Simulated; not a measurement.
Run on Sr4P2O (I4mm, 7 atoms in the cell): relaxation of the atoms.

Level of theory: LDA (PW92), default PAW files made with PBE (plane waves).

The change in words: one atom moved by 0.15 angstrom; relax: default → atoms; relax.f_tol: default → 0.001 eV/Å. Reference geometry:
```
CELL_PARAMETERS angstrom
     -2.41917     2.41917     8.03768
      2.41917    -2.41917     8.03768
      2.41917     2.41917    -8.03768
ATOMIC_POSITIONS crystal
  Sr 0.67506 0.67506 0.00000
  Sr 0.32494 0.32494 0.00000
  Sr 0.50000 0.00000 0.50000
  Sr 0.00000 0.50000 0.50000
  P  0.86494 0.86494 0.00000
  P  0.13506 0.13506 0.00000
  O  0.50000 0.50000 0.00000
```

Reference input (self-consistent single point, DFT, LDA (PW92), plane waves, default PAW files made with PBE): basis.ecutwfc = 420 eV; kpoints.mp_grid.grid = 7 7 7; hamiltonian.xc = lda; hamiltonian.pseudopotentials = {kind: paw} (the program's default PAW files); scf.occupations.method = fixed. This run's input differs from it in these lines:

```diff
@@ -6,3 +6,3 @@
   atoms:
-    - { symbol: Sr, position: [0.67506000, 0.67506000, 0.00000000] }
+    - { symbol: Sr, position: [0.68439100, 0.68439100, 0.00000000] }
     - { symbol: Sr, position: [0.32494000, 0.32494000, 0.00000000] }
@@ -22,2 +22,4 @@
   occupations: { method: fixed }
+relax:
+  f_tol: 0.001
 output:
```

The program printed (abridged):

```
   [... SCF lines of the steps left out ...]
relax step   1: F+E_penalty+E_count = -15793.20671176 eV  Δ(F+E_penalty+E_count) = +0.000e0 eV  max|allowed force component| = 7.498e-1 eV/Å  Δτ_max = 0.0000 Å  (7 SCF iters, dr2 threshold 1.00e-7 eV, accepted)
relax step   2: F+E_penalty+E_count = -15793.18405474 eV  Δ(F+E_penalty+E_count) = +2.266e-2 eV  max|allowed force component| = 6.182e-1 eV/Å  Δτ_max = 0.1948 Å  (6 SCF iters, dr2 threshold 3.51e-5 eV, rejected (line search))
   [... lines left out ...]
relax step   6: F+E_penalty+E_count = -15793.26601584 eV  Δ(F+E_penalty+E_count) = -1.310e-9 eV  max|allowed force component| = 8.416e-4 eV/Å  Δτ_max = 0.0000 Å  (4 SCF iters, accepted)
relax step   7: F+E_penalty+E_count = -15793.26601692 eV  Δ(F+E_penalty+E_count) = -1.073e-6 eV  max|allowed force component| = 7.824e-4 eV/Å  Δτ_max = 0.0011 Å  (6 SCF iters, accepted)
relax step   8: F+E_penalty+E_count = -15793.26601739 eV  Δ(F+E_penalty+E_count) = -4.698e-7 eV  max|allowed force component| = 9.001e-4 eV/Å  Δτ_max = 0.0010 Å  (5 SCF iters, accepted)
the relaxation is at rest under the 8 symmetry operations that the run kept from its start: a minimum is not shown …
Stability not checked: this state was not tested for a lower state beside it, because too few of the mixer's solves of this state at the end of the SCF gave a …
Free energy (F): -15793.266017 eV
Internal energy: -15793.266017 eV  (E = F + TS)
E sigma→0 (E₀):  -15793.266017 eV
Fermi energy:    6.745074 eV
--- Forces (eV/Å), atoms counted from 1 ---
  atom   1  Sr    -0.00000000     0.00000000    -0.00023151
  atom   2  Sr     0.00000000     0.00000000     0.00035255
   [... lines left out ...]
    - { symbol: Sr, position: [0.5013808306659868, 0.0013808306659867857, 0.5] }
    - { symbol: Sr, position: [0.0013808306659867857, 0.5013808306659868, 0.5] }
    - { symbol: P, position: [0.867472796162974, 0.867472796162974, 8.002781166118516e-35] }
    - { symbol: P, position: [0.13602307904595518, 0.13602307904595518, -8.790231287106376e-35] }
    - { symbol: O, position: [0.4943624198829962, 0.4943624198829962, -2.6933237565522727e-36] }
```

The run converged. 

Summary of the result:
```
Property                                                  Result
------------------------------------------------  --------------
Free energy E − TS (on the zero of these files)   -15793.2660 eV
Top of the valence band (on the code's own zero)         6.75 eV
Gap on the k-point mesh                                  1.13 eV
Pressure                                               -4.04 GPa
Relaxation steps                                               8
```

The starting cell comes from a database of computed structures (which also holds hypothetical and non-ambient phases and stackings), without a prior relaxation at this level. Its lattice was rescaled by up to half a per cent. For this run, on top of that: one atom moved by 0.15 angstrom. The relaxation keeps the symmetry of its start, so its end need not be a minimum. The program's pressure includes its estimate of the finite-basis (Pulay) stress.

Cost on one core of a shared machine: roughly 3 min.

Keys are those of the program.
